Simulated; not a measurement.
# Evanescent states of BN (P6_3/mmc, 4 atoms a cell, 9.1 Å³ an atom) along the normal of (100)

Level of theory: r2SCAN (plane waves, PAW).

The crystal is layered BN with boron above boron in neighbouring layers, not the boron-above-nitrogen stacking of ordinary h-BN. The current runs along the layers. The gap is the functional's own. No spin-orbit coupling. Mid-gap values are those at the computed energy nearest the middle.

Energies count from the valence-band top; κ is the least over a 12×6 mesh across the current.

| E (eV) | κ (1/Å) | where |
|---|---|---|
| 0.10 | 0.106 | off Γ |
| 0.30 | 0.206 | off Γ |
| 0.50 | 0.247 | off Γ |
| 0.70 | 0.272 | off Γ |
| 0.90 | 0.292 | off Γ |
| 1.10 | 0.309 | off Γ |
| 1.30 | 0.322 | off Γ |
| 1.50 | 0.332 | off Γ |
| 1.70 | 0.334 | off Γ |
| 1.90 | 0.336 | off Γ |
| 2.10 | 0.336 | off Γ |
| 2.30 | 0.334 | off Γ |
| 2.50 | 0.326 | off Γ |
| 2.70 | 0.316 | off Γ |
| 2.90 | 0.304 | off Γ |
| 3.10 | 0.291 | off Γ |
| 3.30 | 0.275 | off Γ |
| 3.50 | 0.256 | off Γ |
| 3.70 | 0.232 | off Γ |
| 3.90 | 0.197 | off Γ |
| 4.10 | 0.129 | off Γ |

### Question
How thick must the barrier be to attenuate the transmission by 10^8 when the electrodes' Fermi level lies at 3.30 eV, and what attenuation does that film give at 2.30 eV?

### Answer
d = 8 ln 10 / (2 × 0.275) = 33.5 Å. At 2.30 eV it gives 8 × 0.334/0.275 = 9.7 decades.
